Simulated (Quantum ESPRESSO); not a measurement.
Output of a Quantum ESPRESSO run (abridged):

```
     G-vector sticks info
     --------------------
     sticks:   dense  smooth     PW     G-vecs:    dense   smooth      PW
     Sum        1039     511    163                86291    30551    5083

     bravais-lattice index     =            0
     lattice parameter (alat)  =       6.8431  a.u.
     unit-cell volume          =     892.9190 (a.u.)^3
     number of atoms/cell      =            4
     number of atomic types    =            1
     number of electrons       =        44.00
     number of Kohn-Sham states=           26
     kinetic-energy cutoff     =      40.0000  Ry
     charge density cutoff     =     320.0000  Ry
     scf convergence threshold =      1.0E-10
     mixing beta               =       0.7000
     number of iterations used =            8  plain     mixing
     Exchange-correlation=  SLA  PW   PBX  PBC
                           (   1   4   3   4   0   0   0)

     crystal axes: (cart. coord. in units of alat)
               a(1) = (   1.000000   0.000000   0.000000 )
               a(2) = (  -0.500000   0.866025   0.000000 )
               a(3) = (   0.000000   0.000000   3.217506 )

     reciprocal axes: (cart. coord. in units 2 pi/alat)
               b(1) = (  1.000000  0.577350 -0.000000 )
               b(2) = (  0.000000  1.154701  0.000000 )
               b(3) = (  0.000000 -0.000000  0.310800 )

     ./y_pbe_v1.4.uspp.F.UPF
     Pseudo is Ultrasoft + core correction, Zval = 11.0
     Using radial grid of  885 points,  6 beta functions with:
     Q(r) pseudized with  8 coefficients,  rinner =    1.200   1.200   1.200
                                                       1.200   1.200

     atomic species   valence    mass     pseudopotential
     Y                11.00    88.90580     Y ( 1.00)

     No symmetry found

   Cartesian axes

     site n.     atom                  positions (alat units)
         1        Y      tau(   1) = (  -0.0106180   0.0072486   0.0109331  )
         2        Y      tau(   2) = (  -0.0119655  -0.0179536   1.6122732  )
         3        Y      tau(   3) = (  -0.0021175   0.5684391   0.7816642  )
         4        Y      tau(   4) = (   0.5247010   0.3082912   2.4213924  )

     number of k points=    40  Fermi-Dirac smearing, width (Ry)=  0.0073
                       cart. coord. in units 2pi/alat
        k(    1) = (   0.0000000   0.0000000   0.0000000), wk =   0.0277778
        k(    2) = (   0.0000000   0.0000000  -0.1553998), wk =   0.0277778
        k(    3) = (   0.0000000   0.1924501   0.0000000), wk =   0.0555556
   [... 37 lines left out ...]

     Dense  grid:    86291 G-vectors     FFT dimensions: (  40,  40, 125)

     Smooth grid:    30551 G-vectors     FFT dimensions: (  27,  27,  90)

     Initial potential from superposition of free atoms

     starting charge      43.9821, renormalised to      44.0000

     Self-consistent Calculation

     iteration #  1     ecut=    40.00 Ry     beta= 0.70
     Davidson diagonalization with overlap
     ethr =  1.00E-02,  avg # of iterations =  2.0

     Threshold (ethr) on eigenvalues was too large:
     Diagonalizing with lowered threshold

     Davidson diagonalization with overlap
     ethr =  1.71E-04,  avg # of iterations =  3.6

     total energy              =    -371.21234219 Ry
     estimated scf accuracy    <       0.08440252 Ry

     iteration #  2     ecut=    40.00 Ry     beta= 0.70
     Davidson diagonalization with overlap
     ethr =  1.92E-04,  avg # of iterations = 14.8

     total energy              =    -370.74800618 Ry
     estimated scf accuracy    <      14.40810699 Ry

     iteration #  3     ecut=    40.00 Ry     beta= 0.70
     Davidson diagonalization with overlap
     ethr =  1.92E-04,  avg # of iterations = 12.1

     total energy              =    -371.25845348 Ry
     estimated scf accuracy    <       0.03601102 Ry

   [... 13 blocks of this kind left out ...]

     iteration # 17     ecut=    40.00 Ry     beta= 0.70
     Davidson diagonalization with overlap
     ethr =  2.42E-11,  avg # of iterations =  4.4

     total energy              =    -371.26811095 Ry
     estimated scf accuracy    <          4.4E-10 Ry

     iteration # 18     ecut=    40.00 Ry     beta= 0.70
     Davidson diagonalization with overlap
     ethr =  9.94E-13,  avg # of iterations =  6.6

     End of self-consistent calculation

          k = 0.0000 0.0000 0.0000 (  3777 PWs)   bands (ev):

   -33.2629 -33.2100 -33.1697 -33.0915 -13.4904 -13.2432 -13.2000 -13.0602
   -13.0509 -12.9986 -12.9958 -12.9671 -12.9614 -12.9056 -12.8901 -12.8866
     4.8087   6.1567   6.1954   7.5812  10.0626  10.2016  10.4280  11.0832
    11.0961  11.1435

          k = 0.0000 0.0000-0.1554 (  3764 PWs)   bands (ev):

   -33.2626 -33.2111 -33.1688 -33.0917 -13.4279 -13.3970 -13.0679 -13.0596
   -13.0509 -13.0004 -12.9990 -12.9644 -12.9599 -12.9454 -12.8904 -12.8870
     5.1758   5.2032   7.1968   7.2330   9.8821  10.0874  10.8259  11.0950
    11.1758  11.1818

   [... 38 blocks of this kind left out ...]

     the Fermi energy is     9.4826 ev

!    total energy              =    -371.26811095 Ry
     estimated scf accuracy    <          8.5E-11 Ry
     smearing contrib. (-TS)   =      -0.01579076 Ry
     internal energy E=F+TS    =    -371.25232019 Ry

     The total energy is F=E-TS. E is the sum of the following terms:
     one-electron contribution =     -84.82081370 Ry
     hartree contribution      =      53.10240618 Ry
     xc contribution           =    -109.33136082 Ry
     ewald contribution        =    -230.20255185 Ry

     convergence has been achieved in  18 iterations

     Forces acting on atoms (cartesian axes, Ry/au):

     atom    1 type  1   force =     0.00303579   -0.00070537   -0.00888004
     atom    2 type  1   force =     0.00301110    0.00325914   -0.00405000
     atom    3 type  1   force =    -0.00132656    0.00097637    0.01437260
     atom    4 type  1   force =    -0.00472033   -0.00353014   -0.00144256

     Total force =     0.019255     Total SCF correction =     0.000013

          total   stress  (Ry/bohr**3)                   (kbar)     P=       -6.19
  -0.00005331  -0.00000975  -0.00000079           -7.84       -1.43       -0.12
  -0.00000975  -0.00002983  -0.00000044           -1.43       -4.39       -0.06
  -0.00000079  -0.00000044  -0.00004319           -0.12       -0.06       -6.35

   JOB DONE.
```

Problem. Write an input that gives this output.

Solution. Other spellings and defaults could give the same log, and not every line can be read from it. The input that was run (DFT, PBE, plane waves, GBRV 1.5 ultrasoft (PBE) pseudopotentials):

```fortran
&CONTROL
 calculation = 'scf'
 prefix = 'y'
 outdir = './out'
 pseudo_dir = './'
 tprnfor = .true.
 tstress = .true.
/
&SYSTEM
 ibrav = 0
 nat = 4
 ntyp = 1
 ecutwfc = 40
 ecutrho = 320
 occupations = 'smearing'
 smearing = 'fermi-dirac'
 degauss = 0.0073499
/
&ELECTRONS
 conv_thr = 1.0d-10
/
ATOMIC_SPECIES
Y     88.9058  y_pbe_v1.4.uspp.F.UPF
CELL_PARAMETERS {angstrom}
   3.6212220000     0.0000000000     0.0000000000
  -1.8106110000     3.1360700000     0.0000000000
   0.0000000000     0.0000000000    11.6513050000
ATOMIC_POSITIONS {crystal}
Y    -0.0064330000    0.0083700000    0.0033980000
Y    -0.0223310000   -0.0207310000    0.5010940000
Y     0.3260710000    0.6563770000    0.2429410000
Y     0.7026930000    0.3559840000    0.7525680000
K_POINTS {automatic}
6 6 2  0 0 0
```

The starting cell was generated: these elements placed on a structure prototype, without a prior relaxation; it need not be a known phase or ordering of this composition. Its atoms were displaced at random from the sites of space group no. 194.
